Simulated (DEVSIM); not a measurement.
Device: Pd/Ta2O5/n-GaAs capacitor, at 400 K.

```
layer (left to right)  material  thickness (nm)  Nd (cm⁻³)
---------------------  --------  --------------  ---------
1                         Ta2O5            2.50          -
2                          GaAs            4400     2.1e16
```

Metal gate on the left, work function 5.2 eV. Fixed charge at the semiconductor interface 1.2e10 cm⁻² (in units of +e); no interface traps.

Constants are typed, rounded textbook-type inputs, not results; the design itself was drawn at random and stands for no fabricated device. Values at 300 K; Nc and Nv go as T^1.5, mobilities as T to minus their exponent, the gap by Varshni's rule with the affinity fixed.

```csv
parameter,Ta2O5,GaAs
gap (eV),4.4,1.424
affinity (eV),3.3,4.07
permittivity,24,12.9
Nc (cm⁻³),-,4.7e17
Nv (cm⁻³),-,9e18
Varshni α (eV/K),-,0.000541
Varshni β (K),-,204
```

Model (solved in DEVSIM): 1D Poisson equation in equilibrium, Boltzmann statistics, complete ionisation; no quantum confinement or tunnelling. Metal contacts follow the ideal Schottky-Mott rule: no Fermi-level pinning, no interface dipoles.

The substrate doping was swept, all else fixed.

| substrate doping (cm^-3) | threshold voltage (band bending 2φF) (V) | minimum of the low-frequency capacitance (μF/cm²) | flat-band voltage (V) |
|---|---|---|---|
| 1e15 | 0.08 | 0.0120 | 0.90 |
| 2.1e15 | 0.05 | 0.0169 | 0.93 |
| 4.2e15 | 0.03 | 0.0233 | 0.95 |
| 1e16 | -0.01 | 0.0344 | 0.98 |
| 2.1e16 | -0.03 | 0.0479 | 1.01 |
| 4.2e16 | -0.06 | 0.0661 | 1.03 |

From the first row to the last the threshold voltage (band bending 2φF) goes from 0.08 to -0.06. From the first row to the last the minimum of the low-frequency capacitance goes from 0.0120 to 0.0661.
